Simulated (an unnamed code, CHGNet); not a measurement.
# How the c axis length of BaAl4 (I4/mmm, No. 139) moves with the method

No measured value is used here.

```tsv
level (code)	value (Å)
CHGNet 0.3.0 (CHGNet)	11.363
LDA (unnamed code)	11.145
BLYP (unnamed code)	11.450
PBE (unnamed code)	11.328
PBE+SOC (unnamed code)	11.327
PBEsol (unnamed code)	11.243
PBEsol+SOC (unnamed code)	11.242
revPBE (unnamed code)	11.398
RPBE (unnamed code)	11.420
PBE-D4 (unnamed code)	11.233
PBEsol-D3(BJ) (unnamed code)	11.142
HSE06 (unnamed code)	11.324
```

Cutoffs and k meshes differ between the levels. The unnamed code's density-functional and Hartree–Fock values are scalar-relativistic unless marked +SOC, with PAW data made under PBE.

Machine-learned potentials (CHGNet 0.3.0) are trained on DFT data, which may include these solids.

The unnamed code is an electronic-structure program.
